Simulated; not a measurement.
Ba2TiO4, response to strain

The reference is Ba₂TiO₄ (space group P4/mmm, No. 123; a = 3.928 Å, c = 8.544 Å; a cell from a computed database, its experimental status unchecked). Axes: x, y, z lie along a, b, c of the conventional cell.

Strains are applied to the cell and any free atomic positions relax; under biaxial strain the out-of-plane vector relaxes too; under stress the whole cell relaxes.

Levels (PAW): r2SCAN+rVV10 (500 eV, spin-orbit coupling left out); HSE06 (420 eV, no spin-orbit coupling).

Band gaps by level, all at the geometries relaxed with r2SCAN+rVV10:

```json
[
 {"case": "base", "r2SCAN+rVV10": "2.36 eV", "HSE06": "3.39 eV"},
 {"case": "biaxial strain +0.59 %, plane normal [001], relaxed out of plane", "r2SCAN+rVV10": "2.34 eV", "HSE06": "[?]"},
 {"case": "isotropic strain −4.74 %", "r2SCAN+rVV10": "2.40 eV", "HSE06": "[?]"},
 {"case": "uniaxial strain ε_xx = +0.79 %", "r2SCAN+rVV10": "2.35 eV", "HSE06": "3.38 eV"},
 {"case": "uniaxial stress, 1 GPa tension along x", "r2SCAN+rVV10": "2.34 eV", "HSE06": "3.38 eV"}
]
```

Task: What belongs in the blanks?

Result: 
- biaxial strain +0.59 %, plane normal [001], relaxed out of plane, HSE06: 3.37 eV
- isotropic strain −4.74 %, HSE06: 3.51 eV

Single points use the geometry relaxed with r2SCAN+rVV10. HSE06 was sampled on its mesh, a few special points and the semilocal edge points, so its gap is an upper bound. Stability under load was not tested beyond the relaxation. The final runs are not spin-polarised.
